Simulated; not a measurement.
A periodic model of amorphous Ti20O38: The frame is taken from the quench, at a set temperature of 300 K (mean kinetic temperature of the stretch 328 K), run with the CHGNet potential and a short-range wall. O atoms were pushed apart under 1.9 Å during the dynamics, to hinder bonds among them. The volume is set by the preparation, not predicted. It is a model cell: composition and starting density were chosen by hand, and all elements were melted together. Formal charges leave 4 electrons over. Levels lie close to the Fermi energy in this frame, and no moments were tried. The stretch lasted under a few ps.

```
CELL_PARAMETERS angstrom
      9.28323     0.00000     0.00000
      0.00000     9.28323     0.00000
      0.00000     0.00000     9.28323
ATOMIC_POSITIONS crystal
  Ti 0.21422 0.52396 0.55671
  Ti 0.76125 0.13929 0.93108
  Ti 0.31691 0.91053 0.88970
  Ti 0.77780 0.46068 0.91240
  Ti 0.30055 0.07034 0.51208
  Ti 0.40095 0.52238 0.89706
  Ti 0.01577 0.24018 0.47665
  Ti 0.39214 0.55955 0.27771
  Ti 0.35446 0.21260 0.10528
  Ti 0.99135 0.37062 0.12669
  Ti 0.84343 0.58498 0.58890
  Ti 0.68084 0.25495 0.58993
  Ti 0.63822 0.79489 0.84505
  Ti 0.32765 0.23622 0.75301
  Ti 0.47944 0.73516 0.56800
  Ti 0.08353 0.80169 0.42281
  Ti 0.66251 0.29766 0.22440
  Ti 0.85726 0.87015 0.09957
  Ti 0.50879 0.90383 0.23539
  Ti 0.15223 0.69887 0.10485
  O  0.64223 0.15639 0.09156
  O  0.91486 0.29415 0.96096
  O  0.71378 0.90658 0.22376
  O  0.93450 0.27485 0.29643
  O  0.47502 0.88343 0.03068
  O  0.90556 0.03106 0.01785
  O  0.19559 0.26405 0.55142
  O  0.66749 0.72924 0.62639
  O  0.69888 0.28803 0.80482
  O  0.51188 0.70580 0.28088
  O  0.77391 0.43997 0.11741
  O  0.27169 0.46662 0.75367
  O  0.28376 0.10692 0.94722
  O  0.92018 0.75410 0.49130
  O  0.01472 0.45711 0.52799
  O  0.70918 0.44770 0.54746
  O  0.38771 0.06564 0.25173
  O  0.15885 0.80097 0.93403
  O  0.28597 0.01119 0.70041
  O  0.34308 0.60134 0.06861
  O  0.44717 0.91121 0.48228
  O  0.21349 0.72289 0.57253
  O  0.66453 0.19349 0.39704
  O  0.47001 0.21516 0.60877
  O  0.01621 0.81500 0.21469
  O  0.41440 0.55823 0.48719
  O  0.87994 0.55101 0.77670
  O  0.42642 0.75680 0.78185
  O  0.77804 0.72677 0.97376
  O  0.47382 0.37279 0.21900
  O  0.18221 0.28686 0.14143
  O  0.68446 0.97878 0.82164
  O  0.59095 0.56445 0.87760
  O  0.41894 0.32637 0.94188
  O  0.20156 0.63156 0.30323
  O  0.87290 0.18938 0.59630
  O  0.12925 0.99896 0.42985
  O  0.04352 0.54537 0.06122
```

These are PBE, scalar-relativistic without spin-orbit coupling (plane waves to 420 eV, PAW) values and carry that method's errors. Sampling: the zone centre alone; Fermi-Dirac width 0.02 eV; no spin polarisation. One k-point is coarse where levels lie close to the Fermi energy, as here: forces can move by some tenths of an eV/Å on a denser mesh.

**Question.** What static pressure (without the ions' kinetic part) does the frame have on this sampling and cutoff?

**Answer.** -2.01 GPa

**Question.** Give the forces on the atoms.

**Answer.** 
```tsv
atom	Fx	Fy	Fz
Ti1	-0.40	0.00	0.69
Ti2	0.17	0.03	-0.39
Ti3	-0.12	0.23	-0.63
Ti4	-1.21	-0.26	-0.35
Ti5	1.58	-0.35	-0.32
Ti6	0.61	-0.03	0.35
Ti7	-1.94	0.61	-0.26
Ti8	-0.20	-0.99	-0.38
Ti9	-1.02	0.03	0.94
Ti10	0.06	-1.81	-0.30
Ti11	-0.07	-0.48	0.13
Ti12	-0.40	0.64	-1.05
Ti13	-0.72	-1.31	-0.06
Ti14	-0.54	-0.34	0.16
Ti15	-0.84	0.92	0.74
Ti16	1.56	0.23	-0.62
Ti17	0.41	-0.27	1.51
Ti18	-0.61	-1.86	1.01
Ti19	2.05	0.33	-0.72
Ti20	-0.77	-1.53	-0.30
O21	-0.23	0.35	-0.50
O22	0.29	-0.26	-0.62
O23	-1.07	0.21	0.16
O24	0.05	0.16	0.31
O25	-0.44	-0.20	-0.05
O26	0.32	0.43	-0.59
O27	2.29	-0.87	0.90
O28	-0.08	0.03	0.81
O29	-0.05	0.54	0.33
O30	0.26	0.88	0.18
O31	-0.77	0.06	1.55
O32	-0.08	-0.68	-1.22
O33	0.37	-0.59	-0.87
O34	-0.86	-0.66	0.56
O35	0.15	0.81	-0.28
O36	0.12	-0.24	-0.36
O37	-0.24	0.38	-0.18
O38	0.81	0.84	0.40
O39	-0.09	0.71	0.49
O40	-0.58	0.17	0.21
O41	0.06	-0.42	-0.52
O42	-0.89	-0.38	-0.37
O43	-0.23	1.07	-0.73
O44	-0.34	-0.15	0.93
O45	0.60	-0.14	-0.10
O46	-0.19	-0.86	0.19
O47	0.65	0.42	-0.70
O48	0.74	0.24	-0.97
O49	0.26	1.38	0.26
O50	0.24	0.09	0.43
O51	0.16	0.38	0.33
O52	0.07	0.84	0.28
O53	0.35	-0.80	-0.05
O54	0.36	0.77	-1.23
O55	0.05	0.47	0.64
O56	0.57	-0.32	-0.10
O57	-0.47	0.32	0.49
O58	0.23	1.24	-0.12
```
(forces in eV/Å)
